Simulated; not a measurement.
## CaF2-ML (1×1) on HfS2 (1×1), started at antiparallel, shifted by (2/3,1/3) (HfS2 octahedral (1T); facing atoms over hollows or bridges; CaF2-ML a predicted or substrate-bound sheet, here free; layers strained to one cell)

Values marked by level come from PBE+D3(BJ) (plane waves to 420 eV, PAW); PBE+D3(BJ) with spin-orbit coupling (plane waves to 420 eV, PAW); HSE06 (plane waves to 420 eV, PAW). Geometries and values that name no level are of the first. Values not marked SOC have no spin–orbit coupling; PBE gaps are too small against experiment. Its k-point mesh 9×9×1, Fermi–Dirac width 0.01 eV. HSE06 ran on meshes of its own (9×9×1); its edges and gaps are taken over the mesh and over extra points off it, mostly where PBE has its edges. A dipole correction is on.

The gap between facing atomic planes is 2.70 Å. The step of the vacuum level across the stack (top less bottom) is +0.05 eV and the in-plane strain of CaF2-ML against the same sheet relaxed alone is +0.7 %. The interaction energy of the frozen layers comes out as -16.8 meV/Å², the interaction energy without the D3 term at this geometry comes out as +2.4 meV/Å² and the PBE gap over the mesh and listed points off it is 1.22 eV, indirect (lowest direct gap 2.06 eV). The valence and conduction edges under the vacuum level of the lower face is 6.35 and 5.13 eV. The HSE06 gap at the same geometry is 2.05 eV. The PBE+SOC gap at the same geometry is 1.16 eV and the valence and conduction offsets, upper less lower, from the shift of the potential inside the sheets is -2.40 and +3.42 eV. The pair of offsets from the separate layers' vacuum levels is -2.36 and +3.47 eV. The alignment comes out as type I (straddling).

```yaml
crystal:
  lattice:
    - [3.61773, 0.00000, 0.00000]
    - [-1.80887, 3.13305, 0.00000]
    - [0.00000, 0.00000, 25.90000]
  atoms:
    - { symbol: S, position: [0.66667, 0.33333, 0.35528] }
    - { symbol: Hf, position: [0.00000, 0.00000, 0.41146] }
    - { symbol: S, position: [0.33333, 0.66667, 0.46748] }
    - { symbol: F, position: [0.00000, 0.00000, 0.57158] }
    - { symbol: Ca, position: [0.66667, 0.33333, 0.60771] }
    - { symbol: F, position: [0.33333, 0.66667, 0.64439] }
```
